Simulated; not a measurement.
Partial pair distribution functions of a relaxed model of amorphous germanium oxide (Ge₂₀O₄₀), broadened by 0.06 Å; density 3.48 g/cm³. Calculation: PBE, scalar-relativistic without spin-orbit coupling (plane waves to 420 eV, PAW).

Preparation: random packing, a CHGNet melt and quench, and a DFT relaxation. O atoms were pushed apart under 1.9 Å during the dynamics, to hinder bonds among them. The hot cell started wider than the set density and was brought back towards it in steps. It is the lowest in DFT energy of 2 quenches. It is a model cell: composition and starting density were chosen by hand, and all elements were melted together. No dispersion term was used. A short ab initio anneal came between quench and relaxation. Its density started from a set value of 3.51 and ended at 3.48 g/cm³. The quench (nominally 170 K/ps over its main leg) was far faster than any real one, so the model tends to hold more defects than a real film. One small periodic cell is one sample of the glass; other quenches scatter about these values. Volume and shape were free in the relaxation.

```json
[
 {"r (Å)": "1.50", "g Ge-O": "0.00", "g Ge-Ge": "0.00", "g O-O": "0.00"},
 {"r (Å)": "1.60", "g Ge-O": "0.40", "g Ge-Ge": "0.00", "g O-O": "0.00"},
 {"r (Å)": "1.70", "g Ge-O": "8.34", "g Ge-Ge": "0.00", "g O-O": "0.00"},
 {"r (Å)": "1.80", "g Ge-O": "13.51", "g Ge-Ge": "0.00", "g O-O": "0.00"},
 {"r (Å)": "1.90", "g Ge-O": "2.43", "g Ge-Ge": "0.00", "g O-O": "0.00"},
 {"r (Å)": "2.00", "g Ge-O": "0.66", "g Ge-Ge": "0.00", "g O-O": "0.00"},
 {"r (Å)": "2.10", "g Ge-O": "0.26", "g Ge-Ge": "0.00", "g O-O": "0.00"},
 {"r (Å)": "2.20", "g Ge-O": "0.15", "g Ge-Ge": "0.00", "g O-O": "0.00"},
 {"r (Å)": "2.30", "g Ge-O": "0.04", "g Ge-Ge": "0.00", "g O-O": "0.02"},
 {"r (Å)": "2.40", "g Ge-O": "0.00", "g Ge-Ge": "0.00", "g O-O": "0.15"},
 {"r (Å)": "2.50", "g Ge-O": "0.00", "g Ge-Ge": "0.00", "g O-O": "0.25"},
 {"r (Å)": "2.60", "g Ge-O": "0.00", "g Ge-Ge": "0.00", "g O-O": "0.64"},
 {"r (Å)": "2.70", "g Ge-O": "0.01", "g Ge-Ge": "0.01", "g O-O": "1.97"},
 {"r (Å)": "2.80", "g Ge-O": "0.08", "g Ge-Ge": "0.22", "g O-O": "3.77"},
 {"r (Å)": "2.90", "g Ge-O": "0.04", "g Ge-Ge": "0.98", "g O-O": "4.74"},
 {"r (Å)": "3.00", "g Ge-O": "0.01", "g Ge-Ge": "2.58", "g O-O": "3.39"},
 {"r (Å)": "3.10", "g Ge-O": "0.14", "g Ge-Ge": "3.54", "g O-O": "1.41"},
 {"r (Å)": "3.20", "g Ge-O": "0.46", "g Ge-Ge": "3.19", "g O-O": "0.46"},
 {"r (Å)": "3.30", "g Ge-O": "0.81", "g Ge-Ge": "2.53", "g O-O": "0.52"},
 {"r (Å)": "3.40", "g Ge-O": "1.02", "g Ge-Ge": "2.27", "g O-O": "0.53"},
 {"r (Å)": "3.50", "g Ge-O": "1.19", "g Ge-Ge": "0.86", "g O-O": "0.68"},
 {"r (Å)": "3.60", "g Ge-O": "0.99", "g Ge-Ge": "0.47", "g O-O": "0.76"},
 {"r (Å)": "3.70", "g Ge-O": "1.00", "g Ge-Ge": "0.20", "g O-O": "0.78"},
 {"r (Å)": "3.80", "g Ge-O": "1.14", "g Ge-Ge": "0.13", "g O-O": "0.49"},
 {"r (Å)": "3.90", "g Ge-O": "1.15", "g Ge-Ge": "0.21", "g O-O": "0.56"},
 {"r (Å)": "4.00", "g Ge-O": "1.11", "g Ge-Ge": "0.29", "g O-O": "0.55"},
 {"r (Å)": "4.10", "g Ge-O": "1.17", "g Ge-Ge": "0.37", "g O-O": "0.48"},
 {"r (Å)": "4.20", "g Ge-O": "1.26", "g Ge-Ge": "0.24", "g O-O": "0.52"},
 {"r (Å)": "4.30", "g Ge-O": "1.43", "g Ge-Ge": "0.53", "g O-O": "0.52"},
 {"r (Å)": "4.40", "g Ge-O": "1.91", "g Ge-Ge": "0.82", "g O-O": "0.64"},
 {"r (Å)": "4.50", "g Ge-O": "2.03", "g Ge-Ge": "1.37", "g O-O": "0.76"},
 {"r (Å)": "4.60", "g Ge-O": "1.51", "g Ge-Ge": "1.22", "g O-O": "0.83"},
 {"r (Å)": "4.70", "g Ge-O": "0.83", "g Ge-Ge": "0.70", "g O-O": "0.92"},
 {"r (Å)": "4.80", "g Ge-O": "0.53", "g Ge-Ge": "0.84", "g O-O": "0.80"},
 {"r (Å)": "4.90", "g Ge-O": "0.77", "g Ge-Ge": "1.03", "g O-O": "0.75"}
]
```

Within 2.34 Å each Ge has 4.15 O neighbours on average.
